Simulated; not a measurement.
Base system: GaCuSe2 in the chalcopyrite structure (space group I-42d, No. 122; a = 5.570 Å, c = 11.075 Å). Axes: x, y, z lie along a, b, c of the conventional cell.

All numbers come from PBEsol (PAW; 420 eV plane waves; spin-orbit coupling left out).

Perturbation: an isotropic linear strain of −3.00 %; the atoms relax in the strained cell.

Problem. Predict the stress tensor and what it implies for the stiffness.

Solution. Stress of the strained cell less that of the base (GPa, compression positive):
```
   8.08    0.00    0.00
   0.00    8.08    0.00
   0.00    0.00    8.06
```

Then B = −ΔP/(ΔV/V₀) with ΔV/V₀ = -0.0873 gives secant stiffness values (nonlinear terms included at this strain): B (at held cell shape, above the free-shape value) ≈ 92 GPa.

As a check, the harmonic strain energy −½ V₀ Δσ:ε is 49 meV/atom; the computed energy rise is 43 meV/atom.

No phonon test of stability was made. The final runs are not spin-polarised.
